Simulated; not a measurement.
Take SrTe in the rock salt structure (space group Fm-3m, No. 225) as the base.

```
SrTe
1.0
    0.00000     3.35951     3.35951
    3.35951     0.00000     3.35951
    3.35951     3.35951     0.00000
Sr Te
1 1
Direct
  0.00000   0.00000   0.00000
  0.50000   0.50000   0.50000
```

Cartesian axes are those of the cell as printed.

Level of theory: PBE (plane waves to 420 eV, PAW, scalar-relativistic without spin-orbit coupling).

Before the change:

- Valence-band top at Γ = 0.00, 0.00, 0.00 eV
- Valley order = X along ⟨100⟩ 1.78 eV; Γ 2.75 eV
- Pressure = -0.01 GPa

It is then changed as follows: biaxial strain −0.83 %, plane normal [111], relaxed out of plane (Cartesian); in-plane vectors clamped, the third vector and the atoms free.

What does the calculation give for the valence-band top at Γ, valley order, energy relative to the base and pressure after the change?

The valence-band top at Γ (three highest levels, from the VBM) goes from 0.00, 0.00, 0.00 eV to 0.00, 0.00, -0.07 eV; the valley order (the lowest conduction-band minima on the path, energy above the VBM, named in the base's zone) changes from X along ⟨100⟩ 1.78 eV; Γ 2.75 eV to X along [010] 1.74 eV; Γ 2.75 eV; the energy grows by 0.9 meV/atom; the pressure (mean of the normal stresses, compression positive) goes up by 0.32 GPa to 0.31 GPa.

With Te present, leaving out spin-orbit coupling can change the band edges. The levels and masses belong to the bands next to the band gap. Stability against distortions was not tested.

The program is a quantum-chemistry and plane-wave code.
